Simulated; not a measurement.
## Step by step: formation energy of ZnS (wurtzite, P6₃mc) from the elements

Consider the formation energy of ZnS (wurtzite, P6₃mc) from the elements. Reaction: S (Fddd) + Zn (hcp) → ZnS (wurtzite). Negative: the products are lower in energy. The value is per atom of the solid.

ZnS (wurtzite, P6₃mc), 4 atoms in the cell, strained: lattice held at the given values. Conventional cell: a = b = 3.806 Å, c = 6.238 Å, α = β = 90.00°, γ = 120.00°.

Setting: static, neutral cells (PAW) whose structures rest at the PBE+D3(BJ) level. The program runs with its default PAW set. Other levels take these structures. The lattices are those relaxed with PBE+D3(BJ) or held as stated, so at other levels the solids can be strained, which adds to the spread. Larger cells are relaxed from a start prepared with the learned potential CHGNet, on a coarser mesh till forces fall under 0.03 eV/Å, which some starts already meet. The PAW files were made for PBE and serve at the other functionals too. Space groups of crystals are read within 0.01 Å.

Total energies of the cells in eV, at zero smearing width. They compare only within one column; the weights balance every element.

| cell | atoms | weight | PBE+D3(BJ) | RPBE |
|---|---|---|---|---|
| ZnS (wurtzite) | 4 | +16 | -8446.68238 | -8463.17183 |
| S (Fddd) | 32 | −1 | -28872.18943 | -28976.18923 |
| Zn (hcp) | 2 | −16 | -6638.89362 | -6648.80462 |

PBE+D3(BJ): 16 × (-8446.68238) − (-28872.18943) − 16 × (-6638.89362) = -52.431 eV; dividing by 64 atoms gives -0.82 eV/atom.

RPBE: 16 × (-8463.17183) − (-28976.18923) − 16 × (-6648.80462) = -53.686 eV; dividing by 64 atoms gives -0.84 eV/atom.

What follows from the PBE+D3(BJ) value: A formula unit of ZnS has 2 atoms, so it forms with -0.8192 × 2 = -1.638 eV, or -158.0 kJ/mol at 96.485 kJ/mol per eV.
